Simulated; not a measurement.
Tetragonal perovskite PbTiO3 was calculated with LDA (plane waves, PAW).

Input file:

Input:
```yaml
crystal:
  lattice:
    - [3.8801597341, 0.0, 0.0]
    - [0.0, 3.8801597341, 0.0]
    - [0.0, 0.0, 4.0818831309]
  atoms:
    - { symbol: Ti, position: [0.5, 0.5, 0.5402456652] }
    - { symbol: Pb, position: [0.0, 0.0, 0.0062251453] }
    - { symbol: O, position: [0.5, 0.5, 0.1018966331] }
    - { symbol: O, position: [0.0, 0.5, 0.6128162782] }
    - { symbol: O, position: [0.5, 0.0, 0.6128162782] }
basis:
  ecutwfc: 520
  ecutrho_ratio: 4
  xc_grid: 2
kpoints:
  mp_grid: { grid: [10, 10, 8] }
hamiltonian:
  xc: lda
  dispersion: none
  pseudopotentials: { kind: paw }
scf:
  occupations: { method: fermi_dirac, width: 0.01 }
output:
  forces: true
  stress: true
  eigenvalues: true
relax:
  f_tol: 0.004
  escape_saddle: false
  max_steps: 80
  cell: { stress_tol: 0.02, fix: [volume] }
```

Output (set-up and result lines):

```
Relaxation: its limit of steps is 80 (relax.max_steps)
Crystal: 5 atoms, lattice volume = 61.455 Å³
Basis set: ecut = 520 eV, 1655 PW (Γ), exchange–correlation on 60×60×64 points (8 copies of the dense FFT grid, shifted against one another)
Bands: 27, of which v1, the nominal top of the filled ones, is band 22 counted from 1 (21 counted from 0)
Symmetry: 8 space group operations
Space group: P4mm (ITA 99), of the structure as read, at distance tolerance 3.9e-5 Å
k-points: 105 of 800 (time reversal used)
Functional: x = slater, c = lda
SCF iter   1: F=—  HF=-15722.905325 eV  |F-HF|=—  |Δ(HF+E_count)|=         —  Δρ=2.02e-2  dr2=2.37e-1
SCF iter   2: F=—  HF=-15722.858117 eV  |F-HF|=—  |Δ(HF+E_count)|=   4.72e-2  Δρ=6.14e-3  dr2=2.46e-2
  ...
SCF 1 converged in 6 iterations: F = -15722.852230 eV  dr2 = 4.70e-8
Crystal: 5 atoms, lattice volume = 61.455 Å³
Basis set: ecut = 520 eV, 1647 PW (Γ), exchange–correlation on 60×60×64 points (8 copies of the dense FFT grid, shifted against one another)
Initial density: handed on by an earlier stage of this run
  ...
SCF 3 converged in 6 iterations: F = -15722.856202 eV  dr2 = 1.37e-9
Crystal: 5 atoms, lattice volume = 61.455 Å³
SCF 4 converged in 6 iterations: F = -15722.859198 eV  dr2 = 6.39e-9
Crystal: 5 atoms, lattice volume = 61.455 Å³
Basis set: ecut = 520 eV, 1671 PW (Γ), exchange–correlation on 60×60×64 points (8 copies of the dense FFT grid, shifted against one another)
SCF 5 converged in 6 iterations: F = -15722.860219 eV  dr2 = 7.52e-10
Crystal: 5 atoms, lattice volume = 61.455 Å³
SCF 6 converged in 6 iterations: F = -15722.860534 eV  dr2 = 7.35e-10
Crystal: 5 atoms, lattice volume = 61.455 Å³
SCF iter   8: F=-15722.860535 eV  HF=-15722.860535 eV  |F-HF|=3.64e-12  |Δ(HF+E_count)|=    0.00e0  Δρ=4.28e-9  dr2=1.49e-14
SCF iter   9: F=-15722.860535 eV  HF=-15722.860535 eV  |F-HF|=3.64e-12  |Δ(HF+E_count)|=  5.46e-12  Δρ=8.39e-10  dr2=5.24e-16
SCF 7 converged in 9 iterations: F = -15722.860535 eV  dr2 = 5.24e-16
SCF converged after 9 iterations
Free energy (F): -15722.860535 eV
Internal energy: -15722.860535 eV  (E = F + TS)
E sigma→0 (E₀):  -15722.860535 eV
Fermi energy:    11.335684 eV
--- Forces (eV/Å), atoms counted from 1 ---
  atom   1  Ti     0.00000000    -0.00000000    -0.00015392
  atom   2  Pb     0.00000000    -0.00000000    -0.00054975
  atom   3  O      0.00000000     0.00000000    -0.00080298
  atom   4  O      0.00000000     0.00000000     0.00075332
  atom   5  O     -0.00000000     0.00000000     0.00075332
--- Stress (GPa, compression-positive) ---
       -1.441188      -0.000000      -0.000000
       -0.000000      -1.441188      -0.000000
        0.000000      -0.000000      -1.422191
  P = ⅓ Tr σ = -1.4349 GPa (-14.349 kbar)
```

The cell is one volume of an energy–volume scan, off the minimum.

The PAW data were made under PBE.

The result took around 3 core-minutes (rough).

The program is a quantum-chemistry and plane-wave code.
